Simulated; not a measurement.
A periodic model of amorphous Se₅₄I₄: The frame is taken from the quench, at a set temperature of 300 K (mean kinetic temperature of the stretch 306 K), run with the CHGNet potential and a short-range wall. The volume is set by the preparation, not predicted. It is a model cell: composition and starting density were chosen by hand, and all elements were melted together. Levels lie close to the Fermi energy in this frame, and no moments were tried. The stretch lasted under a few ps.

```
CELL_PARAMETERS angstrom
     12.10089     0.00000     0.00000
      0.00000    12.10089     0.00000
      0.00000     0.00000    12.10089
ATOMIC_POSITIONS crystal
  Se 0.75601 0.93392 0.33686
  Se 0.82952 0.85550 0.64118
  Se 0.55671 0.09709 0.83497
  Se 0.47378 0.81983 0.29534
  Se 0.74417 0.47570 0.76112
  Se 0.30529 0.88783 0.18058
  Se 0.32894 0.21510 0.52855
  Se 0.82384 0.04496 0.59346
  Se 0.27694 0.56380 0.80285
  Se 0.19870 0.47965 0.94592
  Se 0.93009 0.81602 0.87172
  Se 0.34756 0.79319 0.50380
  Se 0.44035 0.06699 0.39243
  Se 0.43609 0.74473 0.09498
  Se 0.76217 0.73371 0.31915
  Se 0.43606 0.97883 0.94078
  Se 0.99371 0.10171 0.30217
  Se 0.82982 0.23162 0.26914
  Se 0.20054 0.07509 0.99064
  Se 0.44376 0.50622 0.47597
  Se 0.09498 0.19771 0.89450
  Se 0.01777 0.52119 0.14903
  Se 0.33335 0.19669 0.30178
  Se 0.04283 0.80596 0.26107
  Se 0.78836 0.84845 0.16102
  Se 0.09535 0.21154 0.11331
  Se 0.54197 0.90225 0.79238
  Se 0.73760 0.54392 0.57636
  Se 0.08376 0.40147 0.65678
  Se 0.65094 0.53465 0.99895
  Se 0.33438 0.98083 0.60951
  Se 0.01809 0.83758 0.56336
  Se 0.91306 0.62970 0.68999
  Se 0.92548 0.66149 0.02970
  Se 0.08408 0.65486 0.59295
  Se 0.17816 0.90997 0.34995
  Se 0.85044 0.47009 0.29564
  Se 0.85045 0.37357 0.61750
  Se 0.54722 0.26739 0.29833
  Se 0.07117 0.79286 0.00590
  Se 0.92576 0.08895 0.12525
  Se 0.50290 0.26452 0.10153
  Se 0.58463 0.11060 0.18770
  Se 0.80138 0.02073 0.78694
  Se 0.23991 0.82149 0.67291
  Se 0.02053 0.41843 0.84643
  Se 0.09202 0.61733 0.30844
  Se 0.41515 0.41831 0.82435
  Se 0.43492 0.65453 0.61129
  Se 0.96865 0.33703 0.36711
  Se 0.62903 0.69992 0.91108
  Se 0.44986 0.53815 0.97662
  Se 0.27864 0.40869 0.47940
  Se 0.56698 0.65355 0.27326
  I  0.79641 0.34352 0.94761
  I  0.08023 0.18149 0.62234
  I  0.54819 0.27696 0.61993
  I  0.28546 0.51313 0.26011
```

The numbers are results of PBE-D3(BJ), scalar-relativistic without spin-orbit coupling, PAW (unnamed code default set, large-core I and Se) (plane waves to 420 eV), not measurements. Sampling: one k-point at (1/4, 1/4, 1/4); Fermi-Dirac width 0.05 eV; no spin polarisation. One k-point is coarse where levels lie close to the Fermi energy, as here: forces can move by some tenths of an eV/Å on a denser mesh.

**Question.** What static pressure (without the ions' kinetic part) does the frame have on this sampling and cutoff?

**Answer.** 1.68 GPa

**Question.** Give the forces on the atoms.

**Answer.** 
```
atom     Fx     Fy     Fz
----  -----  -----  -----
Se1   -0.39   0.68   0.23
Se2    0.44  -1.32  -0.31
Se3    0.19  -0.08  -0.27
Se4   -0.48   0.88  -0.21
Se5   -0.37  -0.69   0.78
Se6   -0.56   0.49   0.02
Se7    0.32   0.17  -0.29
Se8   -0.12   0.72  -0.26
Se9    0.80   0.42  -1.51
Se10  -1.81  -0.66   1.83
Se11   0.06   0.14  -0.24
Se12  -0.09  -0.03  -0.52
Se13   0.13  -1.15   0.55
Se14   0.05   0.28  -0.39
Se15  -0.17  -1.26   0.49
Se16  -0.75  -0.13   0.45
Se17   0.38  -1.06   1.21
Se18  -0.32   0.08   0.71
Se19   1.48  -1.37   1.33
Se20   0.60   0.49   0.35
Se21  -0.90   1.04  -0.47
Se22  -0.09  -0.10   0.14
Se23  -1.45  -0.33   0.07
Se24  -0.88   0.30   0.07
Se25   0.22   0.47  -0.69
Se26   0.46  -0.25  -1.11
Se27   0.18   0.03   0.22
Se28   0.15  -0.01  -1.28
Se29   0.77   0.83   0.87
Se30  -0.32  -0.52   0.49
Se31   0.25   1.30  -0.47
Se32  -0.19   1.08  -0.39
Se33  -0.24   0.08   0.07
Se34  -0.06   0.02  -0.35
Se35  -0.46  -0.36   0.06
Se36   0.24   0.14  -0.17
Se37  -0.69   0.95  -0.22
Se38  -1.14   0.39  -0.12
Se39   1.43   0.52  -0.06
Se40   0.12   0.09  -0.11
Se41  -0.37  -0.92  -1.43
Se42  -0.37   0.78  -0.75
Se43   0.62  -0.48   0.07
Se44  -0.21   0.52   0.18
Se45  -0.24   0.00   0.75
Se46   0.40   0.14  -0.37
Se47  -0.37   0.32   0.34
Se48   0.50  -0.06  -1.02
Se49   0.76  -0.95   0.19
Se50  -0.18   0.55   0.52
Se51   0.49   1.73  -0.31
Se52  -0.37  -0.37   0.89
Se53  -0.41  -0.15   1.13
Se54   1.78  -0.95   0.55
I55    0.38  -0.95   0.56
I56   -0.29  -0.73  -0.03
I57    0.10  -0.20  -0.15
I58    0.98  -0.52  -1.62
```
(forces in eV/Å)
